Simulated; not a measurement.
## TiS₂ (P-3m1, No. 164, 9 atoms in the cell; start mp-2156): properties by level of theory

```csv
level (code),lattice constant a (Å),lattice parameter c (Å),cohesive energy (eV/atom)
PBE,3.415,19.702,5.10
PBEsol,3.351,16.923,5.55
PBE-D3(BJ),3.361,16.569,5.48
```

Caveats: the relaxation could not lower the start's symmetry, so the cell can be a saddle point above a distorted one (PBE, PBEsol, PBE-D3(BJ)). The program's density-functional and Hartree–Fock values are scalar-relativistic unless marked +SOC, with PAW data made under PBE.

Free atoms are spin-polarised, in the lowest state found; at levels without +SOC their spin–orbit coupling is left out.

A start named mp-… is a Materials Project structure, which need not be a measured phase.

The program is a code for electronic structure.
